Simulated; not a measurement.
# GaS, element substitutions

Consider GaS in the beta-GaS type structure (space group P6_3/mmc, No. 194; a = 3.5344 Å, c = 15.0412 Å; layered, stacked along the Cartesian z axis).

Each row replaces one element on all its sites; cell and atoms are relaxed.

Level of theory: PBEsol-D3(BJ) (PAW, no spin-orbit coupling), earlier PAW set.

Before the change:

```
Item                  Result
-------------------  -------
Lattice parameter a  3.534 Å
```

Problem. The aim is a lattice parameter a between 4.136 Å and 4.472 Å. Which of these changes reaches it?
A. Ga → Be
B. Ga → Hg
C. Ga → Ge

Solution. B, Ga → Hg. It gives 4.247 Å; Ga → Be gives 3.415 Å; Ga → Ge gives 3.428 Å. Changes not listed may reach it too

Stability against distortions was not tested. As relaxed here, HgS, BeS and GeS are hypothetical phases, not in the database extracts checked. All final runs are without spin polarisation. All three kept the space group on relaxing but lost the bonded pairs that Ga forms in GaS, so they have left the parent's structure type; in BeS, each Be has four S neighbours.
